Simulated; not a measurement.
Starting geometry of a relaxation of a model of amorphous alumina (Al$_{32}$O$_{48}$), as a machine-learned potential (CHGNet) and a short ab initio anneal left it, thermal displacements included (the thermostat lags, so the frame can be far hotter than the set 300 K). It is a model cell: composition and starting density were chosen by hand, and all elements were melted together.

```
CELL_PARAMETERS angstrom
      9.61033     0.00000     0.00000
      0.00000     9.61033     0.00000
      0.00000     0.00000     9.61033
ATOMIC_POSITIONS crystal
  Al 0.46237 0.61520 0.94518
  Al 0.83526 0.38272 0.83979
  Al 0.24944 0.73725 0.69666
  Al 0.76489 0.67736 0.81968
  Al 0.38463 0.38295 0.67545
  Al 0.03110 0.44319 0.11205
  Al 0.57846 0.11301 0.13014
  Al 0.98234 0.11357 0.71616
  Al 0.32252 0.38161 0.19287
  Al 0.34611 0.87718 0.08887
  Al 0.83414 0.62086 0.08081
  Al 0.57797 0.18971 0.67201
  Al 0.55052 0.34563 0.93776
  Al 0.79049 0.21695 0.39388
  Al 0.32601 0.09125 0.32661
  Al 0.83259 0.95089 0.96913
  Al 0.74861 0.79087 0.33913
  Al 0.97291 0.77991 0.59613
  Al 0.98652 0.02023 0.24201
  Al 0.01999 0.58737 0.37379
  Al 0.54061 0.37950 0.40922
  Al 0.74265 0.96253 0.63758
  Al 0.49920 0.63964 0.21583
  Al 0.81368 0.51858 0.53630
  Al 0.54549 0.90472 0.88411
  Al 0.06059 0.18410 0.00490
  Al 0.47031 0.85238 0.47931
  Al 0.28864 0.06643 0.79737
  Al 0.29511 0.63719 0.40586
  Al 0.12827 0.71344 0.93745
  Al 0.14991 0.00458 0.51915
  Al 0.09464 0.33916 0.59447
  O  0.48355 0.46741 0.81834
  O  0.95432 0.16623 0.33874
  O  0.59664 0.72900 0.83054
  O  0.82030 0.79782 0.69048
  O  0.68928 0.65459 0.21421
  O  0.15773 0.15973 0.61062
  O  0.24936 0.43730 0.58336
  O  0.06601 0.71917 0.75327
  O  0.95187 0.30198 0.70895
  O  0.39547 0.22958 0.77208
  O  0.17263 0.83257 0.06043
  O  0.13174 0.72090 0.46265
  O  0.23914 0.93163 0.67013
  O  0.86651 0.68040 0.44993
  O  0.95775 0.03735 0.06740
  O  0.12410 0.11348 0.84688
  O  0.37816 0.28298 0.33599
  O  0.44428 0.49613 0.09439
  O  0.38129 0.70648 0.56590
  O  0.65617 0.86208 0.47726
  O  0.68210 0.27216 0.83887
  O  0.30215 0.67891 0.86046
  O  0.73661 0.50989 0.95495
  O  0.89336 0.86536 0.25822
  O  0.53779 0.32294 0.57673
  O  0.06951 0.55589 0.99367
  O  0.97366 0.97312 0.57073
  O  0.56934 0.98684 0.72522
  O  0.66161 0.17766 0.27152
  O  0.43172 0.00364 0.20764
  O  0.94393 0.33043 0.98417
  O  0.37657 0.96366 0.91547
  O  0.38082 0.01410 0.48017
  O  0.72500 0.13259 0.56055
  O  0.82659 0.52828 0.70437
  O  0.73156 0.38426 0.43623
  O  0.48174 0.53230 0.37286
  O  0.99010 0.45029 0.47789
  O  0.48098 0.75607 0.06980
  O  0.87098 0.77123 0.97247
  O  0.84020 0.02506 0.80332
  O  0.39307 0.76971 0.31465
  O  0.92759 0.51269 0.23254
  O  0.18483 0.50876 0.29411
  O  0.65295 0.98813 0.02046
  O  0.16344 0.01542 0.33070
  O  0.16686 0.28881 0.12557
  O  0.48021 0.24663 0.05444
```

All values below come from PBE, scalar-relativistic without spin-orbit coupling (plane waves to 420 eV, PAW). Sampling: the zone centre alone; Fermi-Dirac width 0.02 eV; no spin polarisation. The cell may change its volume and shape.

Bonds are counted up to Al-Al 2.66 Å, Al-O 2.26 Å, O-O 1.58 Å. Two cations that share two anions don't count as bonded, nor two that share one unless they lie closer than Al-Al 2.59 Å.

**Question.** What does the relaxation do?

**Answer.** The energy falls by 155 meV/atom in 12 steps, and the largest force component goes from 4.66 to 0.025 eV/Å. The run converged. The volume changes by +3.3 %, to 916.8 Å³ (the energy change holds a step of up to some meV/atom where a fresh plane-wave basis is taken at the new cell). Stress components of up to 0.1 GPa stay. Mean coordination at one set of cut-offs (metal atoms count anions alone where O, N, F or Cl are present): Al 4.31 to 4.44, O 2.88 to 2.96.

**Question.** Which 12 atoms move most, and how (Å, apart from the cell's own change and a common shift)?

**Answer.** 
| atom | dx | dy | dz |
|---|---|---|---|
| O58 | -0.44 | -0.17 | -0.60 |
| O80 | 0.69 | 0.26 | 0.08 |
| O61 | -0.59 | -0.08 | 0.41 |
| Al13 | 0.54 | 0.33 | 0.02 |
| O75 | 0.22 | 0.49 | -0.30 |
| Al11 | -0.15 | 0.45 | 0.33 |
| O34 | -0.52 | -0.21 | 0.03 |
| O62 | -0.31 | 0.20 | -0.39 |
| O50 | -0.44 | 0.23 | -0.03 |
| O79 | -0.10 | 0.38 | -0.19 |
| Al29 | 0.33 | -0.19 | 0.21 |
| Al14 | -0.31 | -0.19 | 0.20 |
